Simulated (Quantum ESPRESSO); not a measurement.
Quantum ESPRESSO run on P (Pm, 10 atoms in the cell): self-consistent single point.

Computed with LDA (PW92), PseudoDojo standard norm-conserving (LDA) pseudopotentials (plane waves; Quantum ESPRESSO).

The change in words: lattice scaled by 0.97. Reference geometry:
```xyz
10
Lattice="5.6351 0.0000 0.0000 0.0000 19.6324 0.0000 -1.6004 0.0000 6.1198" Properties=species:S:1:pos:R:3 pbc="T T T"
P     -0.2820     8.1005     4.2202
P     -0.2820    11.5319     4.2202
P      0.3925     8.6966     2.2117
P      0.3925    10.9359     2.2117
P     -0.1809     9.8162     5.5861
P      2.5303    11.5221     2.0224
P      2.5303     8.1104     2.0224
P      3.2092    10.9549     4.0304
P      3.2092     8.6775     4.0304
P      3.2287     9.8162     0.7658
```

Reference input (self-consistent single point, DFT, LDA (PW92), plane waves, PseudoDojo standard norm-conserving (LDA) pseudopotentials): ecutwfc = 50 Ry; occupations = smearing; smearing = fermi-dirac; degauss = 0.0036749 Ry; potentials = {P: P.upf}; K_POINTS = automatic 3 1 3 1 1 1; conv_thr = 1e-09 Ry. This run's input differs from it in these lines:

```diff
@@ -23,5 +23,5 @@
 CELL_PARAMETERS angstrom
-   5.6351200000     0.0000000000     0.0000000000
-   0.0000000000    19.6324400000     0.0000000000
-  -1.6003990000     0.0000000000     6.1198500000
+   5.4660660000     0.0000000000     0.0000000000
+   0.0000000000    19.0434670000     0.0000000000
+  -1.5523870000     0.0000000000     5.9362540000
 ATOMIC_POSITIONS crystal
```

Output (repeated stretches shortened):

```
     Self-consistent Calculation

     iteration #  1     ecut=    50.00 Ry     beta= 0.70

     Threshold (ethr) on eigenvalues was too large:
     Diagonalizing with lowered threshold

     negative rho (up, down):  9.679E-05 0.000E+00

     total energy              =    -138.95690984 Ry
     estimated scf accuracy    <       0.21977189 Ry

     iteration #  2     ecut=    50.00 Ry     beta= 0.70

     negative rho (up, down):  3.603E-05 0.000E+00

     total energy              =    -138.97416320 Ry
     estimated scf accuracy    <       0.05405799 Ry

     iteration #  3     ecut=    50.00 Ry     beta= 0.70

     negative rho (up, down):  5.891E-06 0.000E+00

     total energy              =    -138.98842526 Ry
     estimated scf accuracy    <       0.01748999 Ry

   [... 7 blocks of this kind left out ...]

     iteration # 11     ecut=    50.00 Ry     beta= 0.70

     total energy              =    -138.99194365 Ry
     estimated scf accuracy    <          1.9E-09 Ry

     iteration # 12     ecut=    50.00 Ry     beta= 0.70
     End of self-consistent calculation

     the Fermi energy is    -1.0010 ev

!    total energy              =    -138.99194365 Ry
     estimated scf accuracy    <          1.4E-10 Ry
     smearing contrib. (-TS)   =      -0.00000008 Ry
     internal energy E=F+TS    =    -138.99194357 Ry

     convergence has been achieved in  12 iterations

     Forces acting on atoms (cartesian axes, Ry/au):

     atom    1 type  1   force =     0.01568307   -0.03913733    0.01017322
     atom    2 type  1   force =     0.01568307    0.03913733    0.01017322
     atom    3 type  1   force =    -0.01969716   -0.01194745   -0.02686466
     atom    4 type  1   force =    -0.01969716    0.01194745   -0.02686466
     atom    5 type  1   force =    -0.01713844    0.00000000    0.02361135
   [... lines left out ...]

     Total force =     0.123005     Total SCF correction =     0.000030

          total   stress  (Ry/bohr**3)                   (kbar)     P=       18.03
   0.00009986   0.00000000   0.00000923           14.69        0.00        1.36
   0.00000000   0.00013316   0.00000000            0.00       19.59        0.00
   0.00000923   0.00000000   0.00013461            1.36        0.00       19.80

   JOB DONE.
```

The run converged in 12 iterations. Against the reference run the free energy rises by 19.9 meV/atom, the pressure goes from -0.54 to 1.80 GPa, the largest force goes from 0.242 to 1.243 eV/Å and the gap on the mesh goes from 1.348 to 1.303 eV.

The cell holds a single phosphorus sheet with vacuum along the second axis, so the pressure is averaged over the vacuum too and isn't that of a bulk crystal. The scaling shrinks the sheet's thickness and the vacuum as well. The starting cell comes from a database of computed structures (which also holds hypothetical and non-ambient phases and stackings), without a prior relaxation at this level. For this run, on top of that: lattice scaled by 0.97. Forces in this geometry exceed 1 eV/Å. The shifted mesh does not hold Γ, so a gap read on it misses any band edge there.

Cost on one core of a shared machine: roughly 2 min.
